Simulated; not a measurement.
Cell and atoms of liquid or glassy (it is in mid-quench) Si30B6O69: The frame is taken from the quench, at a set temperature of 2175 K (mean kinetic temperature of the ramp that ends there 2226 K), run with the CHGNet potential and a short-range wall. O atoms were pushed apart under 1.9 Å during the dynamics, to hinder bonds among them. The volume is set by the preparation, not predicted. It is a model cell: composition and starting density were chosen by hand, and all elements were melted together. The stretch lasted under a few ps.

```
B2O23Si10
1.0
   11.40395     0.00000     0.00000
    0.00000    11.40395     0.00000
    0.00000     0.00000    11.40395
Si B O
30 6 69
Cartesian
 10.08331   4.27255   6.25517
  5.47500   2.07577   2.87589
  6.31373   8.09997   4.20427
  7.29798   6.04309   0.94282
  0.27777   8.20421  11.22378
  1.09171   3.26357   1.21355
  8.92721   7.11559   7.09686
  7.91314   3.59248   2.65474
  2.90201   0.74309   9.62600
  8.22179   0.97625  10.80210
  5.81318  10.73068   9.56337
  9.51588   6.79640   9.82616
  3.88463   9.37757   5.96758
  7.21175   3.11179   7.22235
  5.63818   0.31517   6.76642
 10.82436   3.44467   3.32331
  0.51506   0.81625   2.88960
  4.14830   7.15891  10.81822
  0.79328   9.75319   8.98122
  8.39444   3.80789   9.82943
  5.04079   5.95317   2.55579
  2.70001  10.06461   3.04575
  2.56169   7.35450   7.89110
  1.67140   4.44278   7.37251
  6.99371   7.92289   9.59867
  9.26103   8.19527   1.82039
  7.03314  11.04301   3.95237
  9.08942  11.15219   2.21822
  0.13330   3.37320   9.58311
  5.75958   3.99224   4.96716
  8.92261   7.82935   4.45783
  3.43982   0.74104   1.23622
  2.40070   8.03054   1.24822
 10.70737   0.33956   9.17574
  3.63897   2.45864   7.53475
  3.16504   5.15483   0.66904
  3.46885   8.22014   0.42318
  6.64708  11.06472   5.49618
  7.33693   3.81333   4.27493
  4.41546   0.02330   9.58789
  5.69525   7.45951   2.84445
  2.99898   0.87329  11.27914
  9.59423   8.04035   5.72171
  2.50155   4.07650   0.59334
  9.59744   8.22226   3.41213
  1.17992   8.20990   8.10005
 10.58589  11.33961   2.55384
  2.25855   8.62619   2.49724
 10.33543   4.46541   4.50000
  0.35935   4.20245   2.36887
 10.76934  10.57717   8.32909
  0.97651   1.55060   1.55483
  4.05339   1.73064   1.99340
  3.67879   9.77140   4.35790
 10.95890   6.84937  10.47218
  0.23057   4.16700   6.76584
  7.05640   3.76082   8.87692
  8.44724   0.65155   1.03717
  3.45677   5.76016   2.05689
  7.97713   7.22874   1.59125
  2.91637   1.67805   8.35722
  5.03596   5.35060   4.07341
 10.66949   8.52383   1.01557
  6.01740   4.17265   6.52941
  9.96237   3.97054   9.41236
  9.55115   0.26475  10.06085
  6.50394   2.87722   1.93403
  8.61398   8.09475  10.41200
  2.96339   3.71761   6.95429
  6.61639  10.91405   8.20837
  1.21482   4.33026   8.91671
  1.85139  10.99640   9.01622
  3.61018   7.60919   9.29433
  0.05897   1.54754   9.37294
 10.00730   7.10842   8.20570
  4.41308  10.73101   6.58029
  4.57399   1.70461   6.81176
  2.11586   6.02758   7.43196
  6.89103   0.29910  10.39389
  3.28700  10.88651   1.87423
  6.84726   1.71005   6.79480
  5.81221   6.87312  10.81216
  8.29835   0.39793   3.70305
  1.43871   7.24108   0.37266
  5.43170   8.29787   5.72472
  8.94431   3.30588   7.10428
  8.56885   5.63278  10.57986
  8.67790   9.66194   1.74498
  9.40454   3.08196   2.40482
  5.84335   0.48704   3.15278
  8.16821   5.03862   2.02365
  8.19468   2.63038  10.95558
  5.01297   2.68082   4.25832
  0.22765   3.44775  11.20465
  0.08934   2.08952   4.04644
  3.09843   8.19358   6.68128
  6.22033   9.27189  10.03172
  3.96076   5.57117  11.22160
  7.71400   7.14896   4.74765
  0.73396   9.57021  10.79559
  7.18852   9.46481   3.62155
  5.79839   5.06419   1.24532
  1.54399  11.02115   3.56638
  7.65736   7.08444   8.09605
  9.13770   5.54368   6.65523
```

Level of theory: PBE, scalar-relativistic without spin-orbit coupling (plane waves to 420 eV, PAW). Sampling: the zone centre alone; Fermi-Dirac width 0.1 eV; no spin polarisation.

**Question.** What static pressure (without the ions' kinetic part) does the frame have on this sampling and cutoff?

**Answer.** -0.64 GPa

**Question.** Which atoms bear the largest forces, and how large is the r.m.s. force component?

**Answer.** Si5 (8.48 eV/Å along [-0.35, -0.89, 0.29]), O83 (7.66 eV/Å along [0.87, 0.14, -0.48]), B36 (7.63 eV/Å along [-0.03, 0.11, 0.99]), O98 (7.38 eV/Å along [0.22, 0.44, -0.87]), Si23 (7.31 eV/Å along [0.19, 0.77, 0.61]), O100 (7.06 eV/Å along [0.16, 0.58, -0.80]), Si4 (7.01 eV/Å along [-0.26, -0.96, -0.01]), O44 (6.79 eV/Å along [-0.63, -0.76, 0.17]). The r.m.s. component is 2.30 eV/Å.
